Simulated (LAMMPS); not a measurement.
Segregation of Al to boundaries in Ni (fcc) at 0 K.

Computed with classical force field (static), pair style eam/alloy, file NiAlH_jea.eam.alloy, run in LAMMPS. Al was tried only at the sites nearest the boundary plane, so stronger binding further out isn't ruled out.

```tsv
boundary	strongest binding (negative: Al prefers the boundary site)	boundary energy
Σ11 symmetric tilt [1-10] (332)	-0.18 eV	0.920 J/m²
Σ17 symmetric tilt [001] (410)	-0.16 eV	1.16 J/m²
Σ17 symmetric tilt [1-10] (223)	-0.14 eV	0.870 J/m²
Σ21 symmetric tilt [111] (4-51)	-0.19 eV	0.991 J/m²
Σ27 symmetric tilt [1-10] (552)	-0.15 eV	1.14 J/m²
Σ3 symmetric tilt [1-10] (112)	-0.16 eV	0.807 J/m²
Σ37 symmetric tilt [001] (610)	-0.17 eV	1.10 J/m²
Σ39 symmetric tilt [111] (5-72)	-0.14 eV	1.12 J/m²
Σ51 symmetric tilt [1-10] (772)	-0.24 eV	1.08 J/m²
Σ65 symmetric tilt [001] (810)	-0.16 eV	1.02 J/m²
Σ89 symmetric tilt [001] (850)	-0.31 eV	1.10 J/m²
```
